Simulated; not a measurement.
Given:

```
Mg2Ge
1.0
    0.00000     3.18341     3.18341
    3.18341     0.00000     3.18341
    3.18341     3.18341     0.00000
Ge Mg
1 2
Direct
  0.00000   0.00000   0.00000
  0.25000   0.25000   0.25000
  0.75000   0.75000   0.75000
```

No spin polarisation.

Level of theory: r2SCAN, PAW, cutoff 500 eV, no spin-orbit coupling. k-mesh 9×9×9 (Γ-centred); smearing 0.05 eV (Fermi–Dirac).

Q: What band gap does the calculation give?

A: 0.44 eV.

Q: Estimate the electron mass.

A: 0.53 mₑ along k, 0.19 mₑ across (at X).

Effective masses come from finite differences of ±0.01 Å⁻¹. Along k means along the line from Γ to the band edge. Whether these cells are dynamically stable was not tested. The cell was made from Mg2Sn by this change: Sn → Ge.
